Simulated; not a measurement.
## Amorphous germanium telluride (Ge32Te64)

Preparation: random packing, a CHGNet melt and quench, and a DFT relaxation. The hot cell started wider than the set density and was brought back towards it in steps. It is the lowest in DFT energy of 4 quenches. It is a model cell: composition and starting density were chosen by hand, and all elements were melted together. No dispersion term was used.

These are PBE, scalar-relativistic without spin-orbit coupling, PAW (unnamed code default set, large-core Te) (plane waves to 420 eV) values and carry that method's errors. Geometry, pressure, stress and energy are those of the PBE run. Its sampling: a 2×2×2 Γ-centred mesh; Fermi-Dirac width 0.05 eV; no spin polarisation. The levels at the Fermi energy are partly filled. A closed spacing in one fast-quenched cell at PBE doesn't show the material to be a metal.

```yaml
number_of_atoms_in_the_cell: 96
Density (held, not predicted): 5.34 g/cm³
volume_per_atom: 34.01 Å^3
Pressure on a 2×2×2 Γ-centred mesh: 4.9 kbar
Largest force and stress component on that mesh (the relaxation ran on the zone centre alone): 0.32 eV/Å and 0.7 GPa
Energy relative to GeTe (R3m) + trigonal Te (lowest mix at this level among the phases computed, not always the ambient ones): 0.117 eV/atom
Gap on a 2×2×2 Γ-centred mesh (PBE): within the smearing (under twice its width)
```

Bonds are counted up to Ge-Ge 2.85 Å, Ge-Te 3.16 Å, Te-Te 3.31 Å.

The mean coordination of Ge comes out as 3.88 (7 with 3, 22 with 4, 3 with 5). The mean coordination of Te is 2.84 (18 with 2, 39 with 3, 6 with 4, 1 with 5) and the mean Ge-Te bond is 2.796 Å (spread 0.126 Å, 124 counted). The mean Te-Te bond comes out as 3.019 Å (spread 0.172 Å, 29 counted).

Its density started from a set value of 5.33 g/cm³. Cooling (nominally 42 K/ps over its main leg) ran many orders faster than in experiment, which tends to leave more defects and strain. One small periodic cell is one sample of the glass; other quenches scatter about these values. The volume was held where the preparation left it and the shape relaxed, at a PBE pressure of 0.5 GPa. Stress components on the final sampling reach 0.7 GPa. On a 2×2×2 Γ-centred mesh force components of up to 0.32 eV/Å stay, since the relaxation ran on the zone centre alone.
